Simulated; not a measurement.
Take MgO in the rock salt structure (space group Fm-3m, No. 225) as the base.

```
CELL_PARAMETERS angstrom
      0.00000     2.12687     2.12687
      2.12687     0.00000     2.12687
      2.12687     2.12687     0.00000
ATOMIC_POSITIONS crystal
  Mg 0.00000 0.00000 0.00000
  O  0.50000 0.50000 0.50000
```

Cartesian axes are those of the cell as printed.

Method: PBE/PAW, no spin-orbit coupling.

Strains are applied to the cell and any free atomic positions relax.

One change was made to it. Results:

```json
[
 {"quantity": "energy relative to the base (free energy F)", "base": "0 meV/atom", "after": "+1.7 meV/atom"},
 {"quantity": "band gap", "base": "4.46 eV", "after": "4.30 eV"},
 {"quantity": "valence-band top at Γ (three highest levels, from the VBM)", "base": "0.00, 0.00, 0.00 eV", "after": "0.00, -0.03, -0.03 eV"},
 {"quantity": "electron mass", "base": "0.34 mₑ (at Γ)", "after": "0.33 mₑ (at Γ)"}
]
```

Task: What was done to the base?
(A) uniaxial strain ε_zz = +2.50 %
(B) uniaxial strain ε_zz = +1.50 %
(C) uniaxial strain ε_zz = +3.00 %
(D) uniaxial strain ε_zz = +2.00 %

Result: B, uniaxial strain ε_zz = +1.50 %. For comparison, the band gap in the other runs: uniaxial strain ε_zz = +2.50 % gives 4.20 eV; uniaxial strain ε_zz = +3.00 % gives 4.15 eV; uniaxial strain ε_zz = +2.00 % gives 4.25 eV.

Effective masses come from finite differences of ±0.01 Å⁻¹. Whether these cells are dynamically stable was not tested.
